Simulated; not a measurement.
Here is the system:

Host crystal: corundum, with a band gap (PBE, scalar-relativistic without spin-orbit coupling).

End structure of F on the 1x1 (0001) surface of corundum (cut with top plane Al), one in a 1x1 cell, started at the site 'hollow Al-O-O-O over O at depth 2.3 Å #2':

```
CELL_PARAMETERS angstrom
      4.80875     0.00000     0.00000
     -2.40438     4.16450     0.00000
      0.00000     0.00000    27.50000
ATOMIC_POSITIONS crystal
  Al 0.66667 0.33333 0.37743
  O  0.65631 0.68187 0.38078
  O  0.31813 0.97443 0.38078
  O  0.02557 0.34369 0.38078
  Al 0.00000 0.00000 0.41229
  Al 0.33333 0.66667 0.42276
  O  0.31288 0.31024 0.45957
  O  0.99736 0.68712 0.45957
  O  0.68976 0.00264 0.45957
  Al 0.66672 0.33339 0.49222
  Al 0.99999 0.99998 0.50883
  O  0.97583 0.33455 0.53958
  O  0.66493 0.64098 0.53960
  O  0.35846 0.02337 0.53960
  Al 0.33269 0.66582 0.57678
  Al 0.66608 0.33183 0.58770
  O  0.65549 0.98675 0.61727
  O  0.33061 0.34195 0.61709
  O  0.01086 0.66705 0.61721
  Al 0.99909 0.99873 0.64569
  F  0.00122 0.99970 0.70562
```

Model: 21-atom slab, 6.7 Å thick at the start under the adsorbate (thin: gaps and levels are the slab's own), 6x6x1 mesh, Fermi-Dirac 0.01 eV, dipole correction, single point; no symmetry held, on the structure that PBE left; spin-polarised, ending with about 1.0 μB a cell, a value that depends on the mesh; orders that need a larger cell were not tried, no spin-orbit, no U, no dispersion correction. The slab shows no gap over 0.04 eV on its mesh. The program's check for a lower electronic state was not made. At the end it is bonded to Al. In PBE it is, or lies within 0.03 eV of, the lowest of the starts that converged; the order may differ at this level.

A negative adsorption energy means that the adsorbate is more stable on the surface than in its reference.

Problem. Predict the work function of the top face from r2SCAN, at the PBE geometry and the start's symmetry.

Solution. 10.28 eV

Problem. Predict the adsorption energy against ½ F2(g) at the same level from r2SCAN, at the PBE geometry and the start's symmetry.

Solution. -213 kJ/mol

Problem. What is the computed change of the step from the bottom to the top vacuum level, against the clean slab (r2SCAN, at the PBE geometry and the start's symmetry)?

Solution. 3.73 eV
